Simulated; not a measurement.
```
CELL_PARAMETERS angstrom
      2.71182     0.00000     0.00000
      0.00000     4.40451     0.00000
      0.00000     0.00000    18.33964
ATOMIC_POSITIONS crystal
  B  0.00000 0.99857 0.99930
  N  0.00000 0.35687 0.00103
  B  0.50000 0.48273 0.03841
  N  0.50000 0.86295 0.03575
  B  0.50000 0.98710 0.11699
  N  0.50000 0.36313 0.11936
  B  0.00000 0.48710 0.15809
  N  0.00000 0.86313 0.15572
  B  0.00000 0.98273 0.23667
  N  0.00000 0.36295 0.23932
  B  0.50000 0.49857 0.27577
  N  0.50000 0.85687 0.27405
  Be 0.50000 0.99606 0.35943
  O  0.50000 0.38606 0.35756
  Be 0.00000 0.51035 0.40204
  O  0.00000 0.88462 0.40441
  Be 0.00000 0.00710 0.48851
  O  0.00000 0.38545 0.48706
  Be 0.50000 0.50822 0.53039
  O  0.50000 0.88551 0.53144
  Be 0.50000 0.00771 0.61651
  O  0.50000 0.38556 0.61570
  Be 0.00000 0.50771 0.65857
  O  0.00000 0.88556 0.65937
  Be 0.00000 0.00822 0.74468
  O  0.00000 0.38551 0.74363
  Be 0.50000 0.50710 0.78657
  O  0.50000 0.88545 0.78802
  Be 0.50000 0.01035 0.87304
  O  0.50000 0.38462 0.87067
  Be 0.00000 0.49606 0.91565
  O  0.00000 0.88606 0.91752
```

Calculation: PBE (plane waves to 420 eV, PAW). No spin–orbit coupling; PBE gaps are too small against experiment. Its k-point mesh 9×6×2, Fermi–Dirac width 0.01 eV.

This cell holds two materials in layers. Name them, and give its gap and band alignment.

A (10-10) superlattice of 3 layers of BN and 5 of BeO (both in the wurtzite type), in-plane lattice that of BeO; the cell holds B6N6Be10O10 (BN held in this type, which need not be the stable form). Offsets are the edge of BeO less that of BN.
strain of bulk BN held on this lattice, in plane and along the normal: +6.16 and +4.26 %, then -1.03 %
PBE gap of the superlattice over the mesh and listed points off it: 5.66 eV
valence offset, BeO less BN (PBE): -2.65 eV
conduction offset, BeO less BN (PBE): -0.42 eV
alignment (PBE): type II (staggered)
